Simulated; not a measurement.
# BN: point defects

The reference is a 16-atom supercell of BN in the wurtzite structure (space group P6_3mc, No. 186; a = 2.543 Å, c = 4.207 Å) at its relaxed geometry.

One neutral defect a cell, atoms relaxed at fixed cell.

The values are results of r2SCAN (PAW; 500 eV plane waves; scalar-relativistic without spin-orbit coupling), earlier PAW set, not measurements.

```csv
change,pressure,largest displacement of a host atom from its site in the perfect cell
perfect supercell,0.0 GPa,–
N vacancy,?,?
"Bi on a N site, symmetric start",94.7 GPa,0.57 Å
"H interstitial (started 1.63 Å from the nearest host atom), symmetric start",10.7 GPa,0.03 Å
```

### Question
What belongs in the blanks?

### Answer

- N vacancy, pressure: -0.7 GPa
- N vacancy, largest displacement of a host atom from its site in the perfect cell: 0.11 Å

The magnetic state is the one reached from the starting moments; the real material's order can differ, and small cells can't hold many antiferromagnetic ones. In so small a cell the defect repeats every few ångströms: this is an ordered compound, not a dilute defect. The mesh was chosen for an insulator and is coarse for the gapless case. Defects with a symmetric start kept the site's symmetry and may sit on a saddle; the others started slightly shaken. Starting moments died away, wholly or in part, for Bi on a N site; another magnetic solution may exist.
